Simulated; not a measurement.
Start from BP in the zinc blende structure (space group F-43m, No. 216; a = 4.548 Å).

Structures relaxed with Kohn–Sham DFT with the PBE functional, run with PAW and 420 eV plane waves, no spin-orbit coupling.

Base:

Simulated powder pattern, Co Kα, λ = 1.79026 Å (kinematic, ideal powder, no thermal factors, no anomalous dispersion; the 10 strongest lines at most, above 2 %, up to 2θ = 90°):

```
2θ (°)  I/Imax (%)    hkl
------  ----------  -----
39.86          100  (111)
46.36           24  (200)
67.65           42  (220)
81.49           36  (311)
85.96          6.1  (222)
```

Modification: an isotropic linear strain of +1.00 %; the atoms relax in the strained cell.

Task: Predict the new powder pattern.

Result: 
Simulated powder pattern, Co Kα, λ = 1.79026 Å (kinematic, ideal powder, no thermal factors, no anomalous dispersion; the 10 strongest lines at most, above 2 %, up to 2θ = 90°):

```
2θ (°)  I/Imax (%)    hkl
------  ----------  -----
39.45          100  (111)
45.87           24  (200)
66.89           42  (220)
80.52           36  (311)
84.91          6.1  (222)
```

The indices refer to the base's conventional cell; one index is shown for lines that coincide.

No phonon test of stability was made.
